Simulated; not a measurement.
Surface: beta-cristobalite SiO2(100) with geminal silanols, 2x2 cell, lowest Si atoms H-capped and held; cell 10.3 x 10.3 Å; in-plane lattice constant set by hand; about 5 Å thick over its heavy atoms, 20 atoms held. All values below come from PBE-D3(BJ) (plane waves to 420 eV, PAW). Sampling: 1x1x1 k points. The slab states were run without spin polarisation. No spin-orbit coupling. No Hubbard U. Slab thickness, cell and mesh are as stated and are not converged limits. Energies are static: no zero-point or thermal part. Relaxed states are local minima reached from one prepared geometry each.

One TaCl5 a cell is brought to beta-cristobalite SiO2(100) with geminal silanols. Relaxed result near the molecule:

```
atom    x (Å)  y (Å)   z (Å)
------  -----  -----  ------
H(37)   1.396  9.654   7.302
O(40)   1.707  5.109   6.458
H(41)   1.605  4.692   7.337
H(47)   6.484  9.653   7.292
O(48)   6.823  5.087   6.439
H(49)   6.709  4.607   7.287
O(50)   4.231  5.687   6.905
H(51)   3.274  5.500   6.608
Ta(a0)  4.323  6.222   9.090
Cl(a1)  2.747  7.832   8.486
Cl(a2)  4.418  6.808  11.281
Cl(a3)  5.865  4.437   9.299
Cl(a4)  6.091  7.625   8.433
Cl(a5)  2.615  4.630   9.378
```

Problem. What is the adsorption energy against the free TaCl5 and the slab before, and how much of it is dispersion?

Solution. -1.20 eV (negative: bound); the D3 term gives -0.62 eV of it. Bonds to the surface: O(50)-Ta(a0) 2.25 Å.

Here TaCl5 is the monomer. The cristobalite slab is an idealised model of a hydroxylated silica surface, not a relaxed bulk phase.
